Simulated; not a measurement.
Surface: Si(100) 2x1 dimer surface, one row of 4 dimers, 5 layers, bottom layer H-capped and fixed, every top atom capped by H; cell 7.7 x 15.3 Å; two neighbouring H replaced by OH; about 5 Å thick over the host's atoms, 24 atoms held; the lower dihydride is canted and the layers over it are shifted sideways by a few tenths of an Å, alike in all states. The numbers are results of PBE-D3(BJ) (plane waves to 420 eV, PAW), not measurements. k mesh 2 x 1 x 1. The slab states were run without spin polarisation. No spin-orbit coupling. Results hold for this slab, coverage and mesh. No zero-point or entropy terms are included. Each state was relaxed from one prepared geometry.

End state of this step: TMI, bound to one O-H group, takes the H of a neighbouring group, which it binds too. Atoms near the product:

```
atom     x (Å)   y (Å)   z (Å)
------  ------  ------  ------
Si(0)    1.673   0.639   7.601
Si(1)    1.667   4.492   7.594
Si(2)   -3.594   0.639   7.602
Si(3)   -3.599   4.488   7.596
Si(4)    1.059   2.561   6.393
Si(6)   -2.977   2.561   6.393
H(28)   -3.069   0.608   9.008
H(29)    1.149   0.609   9.007
H(30)    1.149   4.479   9.003
H(31)   -3.074   4.485   9.002
H(65)   -0.075   2.867  10.753
In(a0)  -0.676   8.324  10.361
C(a1)   -0.942   6.270  10.928
H(a2)   -1.121   5.693  10.014
H(a3)   -0.026   5.903  11.404
H(a4)   -1.790   6.140  11.609
C(a5)   -0.924  10.415  10.778
H(a6)   -1.798  10.600  11.412
H(a7)   -0.022  10.802  11.265
H(a8)   -1.059  10.931   9.820
C(a9)   -0.967   2.403  10.318
H(a10)  -0.972   1.330  10.541
H(a11)  -1.866   2.872  10.732
H(a12)  -0.953   2.545   9.232
```

What energy does it take to move CH4 into the gas, one a cell, with the surface relaxed behind it, and what are its closest contacts before it leaves?

0.17 eV. Its closest contacts to the rest of the cell: H(a11)...H(31) 2.66 Å, H(65)...H(30) 2.68 Å, H(a10)...H(28) 2.70 Å.

Here TMI is trimethylindium.
